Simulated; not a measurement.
Related cells compared by their band gap.

Cell A: B13C2 (R-3m), 15 atoms in the cell; this is a cell from a database of computed structures that this text hasn't matched to a measured one, k-point mesh 8×8×8 on the run's own vectors.
```yaml
crystal:
  lattice:
    - [2.82318, 1.62997, 4.02985]
    - [-2.82318, 1.62997, 4.02985]
    - [0.00000, -3.25993, 4.02985]
  atoms:
    - { symbol: B, position: [0.19657, 0.68146, 0.19657] }
    - { symbol: B, position: [0.80343, 0.31854, 0.80343] }
    - { symbol: B, position: [0.68146, 0.19657, 0.19657] }
    - { symbol: B, position: [0.31854, 0.80343, 0.80343] }
    - { symbol: B, position: [0.19657, 0.19657, 0.68146] }
    - { symbol: B, position: [0.80343, 0.80343, 0.31854] }
    - { symbol: B, position: [0.00778, 0.32395, 0.00778] }
    - { symbol: B, position: [0.99222, 0.67605, 0.99222] }
    - { symbol: B, position: [0.32395, 0.00778, 0.00778] }
    - { symbol: B, position: [0.67605, 0.99222, 0.99222] }
    - { symbol: B, position: [0.00778, 0.00778, 0.32395] }
    - { symbol: B, position: [0.99222, 0.99222, 0.67605] }
    - { symbol: C, position: [0.38115, 0.38115, 0.38115] }
    - { symbol: C, position: [0.61885, 0.61885, 0.61885] }
    - { symbol: B, position: [0.50000, 0.50000, 0.50000] }
```

Cell B: B4C (Cm), 15 atoms in the cell; this is a hypothetical cell made from cell A by putting C on one B site and relaxing, k-point mesh 8×8×8 on the run's own vectors.
```yaml
crystal:
  lattice:
    - [-4.37619, 2.79734, -0.05060]
    - [-4.37619, -2.79734, -0.05060]
    - [-2.48169, 0.00000, 4.39272]
  atoms:
    - { symbol: B, position: [0.19146, 0.19146, 0.68458] }
    - { symbol: B, position: [0.80798, 0.80798, 0.31583] }
    - { symbol: B, position: [0.19747, 0.68403, 0.19720] }
    - { symbol: B, position: [0.80464, 0.31326, 0.80165] }
    - { symbol: B, position: [0.68403, 0.19747, 0.19720] }
    - { symbol: B, position: [0.31326, 0.80464, 0.80165] }
    - { symbol: C, position: [0.00437, 0.00437, 0.32144] }
    - { symbol: B, position: [0.99329, 0.99329, 0.65895] }
    - { symbol: B, position: [0.00378, 0.32550, 0.01172] }
    - { symbol: B, position: [0.99530, 0.67036, 0.99180] }
    - { symbol: B, position: [0.32550, 0.00378, 0.01172] }
    - { symbol: B, position: [0.67036, 0.99530, 0.99180] }
    - { symbol: C, position: [0.38090, 0.38090, 0.39243] }
    - { symbol: C, position: [0.62562, 0.62562, 0.61483] }
    - { symbol: B, position: [0.50203, 0.50203, 0.50718] }
```

Cell C: B11C4 (C2), 15 atoms in the cell; this is a hypothetical cell made from cell A by putting C on two B sites and relaxing, k-point mesh 8×8×8 on the run's own vectors.
```xyz
15
Lattice="-4.1828 2.7764 0.0861 -4.1828 -2.7764 0.0861 -2.5121 0.0000 4.6052" Properties=species:S:1:pos:R:3 pbc="T T T"
B     -4.1692     1.3742     0.9553
B     -6.7210    -1.3533     3.8029
B     -3.4050    -0.0078     3.1721
B     -7.4727    -0.0078     1.6053
B     -4.1567    -1.3533     0.9746
B     -6.7086     1.3742     3.8221
C     -1.3932     0.9053     0.0369
B     -9.3916    -0.8934     4.7347
B     -0.8789     0.0200     1.5276
B     -9.9988     0.0200     3.2499
B     -1.4861    -0.8934     0.0427
C     -9.4845     0.9053     4.7405
C     -4.1539     0.0115     1.7539
C     -6.7238     0.0115     3.0235
B     -5.4389    -0.1129     2.3887
```

Plane-wave PAW calculations with the program, its default PAW set, cutoff 500 eV. The structures are at rest with r2SCAN. Neutral cells, with no starting magnetic moments set; Fermi-Dirac smearing of at most 0.05 eV in the solids, energies taken to zero width. The structures are the rest points that the relaxations reached, not proven lowest. A dispersion term ran beside these levels; it doesn't touch the electrons. Gaps are highest filled to lowest empty Kohn-Sham level on the run's k-point mesh, states of defects and surfaces included; edges off the mesh make the true gap smaller, and under 0.08 eV counts as none.

Predict the band gap (eV) of each cell with r2SCAN.


| system | r2SCAN |
|---|---|
| A | none |
| B | 3.22 (indirect) |
| C | none |

With r2SCAN the value is lowest for A and C and highest for B.
